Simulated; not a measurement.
Band offsets of MgSe less GaAs at a (110) junction, both in the zinc blende type (MgSe held in this type, which need not be the stable form) on the lattice of GaAs, plain interfaces, from a 6/8 superlattice relaxed at PBE. Every level ran on that geometry; hybrids on coarser meshes.

Methods: PBE (plane waves to 420 eV, PAW); r2SCAN (plane waves to 500 eV, PAW); HSE06 (plane waves to 420 eV, PAW); HSE06 with spin-orbit coupling (plane waves to 420 eV, PAW). Geometries and values that name no level are of the first. Values not marked SOC have no spin–orbit coupling; PBE gaps are too small against experiment. Its k-point mesh 8×6×1, Fermi–Dirac width 0.01 eV. HSE06 ran on meshes of its own (5×4×5, 4×3×1, 4×3×4); its edges and gaps are taken over the mesh and over extra points off it, mostly where PBE has its edges.

| level | valence offset (eV) | conduction offset (eV) | alignment |
|---|---|---|---|
| PBE | -1.34 | – | – |
| r2SCAN | -1.47 | +1.00 | type I |
| HSE06+SOC | ___ | ___ | ___ |

Question: Some entries are withheld; supply them.

Answer: 
- HSE06+SOC, valence offset (eV): -1.64
- HSE06+SOC, conduction offset (eV): +0.76
- HSE06+SOC, alignment: type I

Against the last row, PBE's valence offset differs by +0.30 eV (PBE less that row).
